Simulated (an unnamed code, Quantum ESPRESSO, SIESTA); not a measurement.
**SiO2 (P4_2/mnm, 6 atoms in the cell) computed with different codes at matched settings**

Relaxation of cell and atoms.

```yaml
crystal:
  lattice:
    - [4.16205, 0.00000, 0.00000]
    - [0.00000, 4.16205, 0.00000]
    - [0.00000, 0.00000, 2.64824]
  atoms:
    - { symbol: Si, position: [0.50000, 0.50000, 0.50000] }
    - { symbol: Si, position: [0.00000, 0.00000, 0.00000] }
    - { symbol: O, position: [0.69316, 0.69316, 0.00000] }
    - { symbol: O, position: [0.30684, 0.30684, 0.00000] }
    - { symbol: O, position: [0.80684, 0.19316, 0.50000] }
    - { symbol: O, position: [0.19316, 0.80684, 0.50000] }
```

Shared settings, as the unnamed code writes them: kpoints.mp_grid.grid = 4 4 6; scf.occupations.method = fixed. Potentials and cutoffs stand in the table.

```tsv
code	model	final volume (Å³/atom)	gap on the mesh (eV)	cutoff
Quantum ESPRESSO	PBE, PSlibrary PAW (PBE) pseudopotentials	8.04	5.027	55 Ry
SIESTA	GGA PBE, numerical atomic orbitals DZP, PseudoDojo PBE standard norm-conserving potentials (rewritten from UPF to PSML)	8.13	4.740	grid 350 Ry
unnamed code	PBE, default PAW files	8.04	5.052	default
```

Gaps are read on the mesh.

The spread over the programs that give each value: final volume within 0.09 Å³/atom; gap on the mesh from 4.740 to 5.052 eV.

SIESTA uses small atom-centred bases, whose incompleteness enters pressures, forces and empty levels differently from a plane-wave cutoff. The programs treat the finite-basis stress differently while the cell relaxes: the unnamed code adds an estimate of it.

The starting cell comes from a database of computed structures (which also holds hypothetical and non-ambient phases and stackings), without a prior relaxation at this level. Its lattice was rescaled by a random factor within 2.5 % of one.

Left out of this page: CP2K (stopped by limits of time or memory).

Keys are those of the unnamed code.
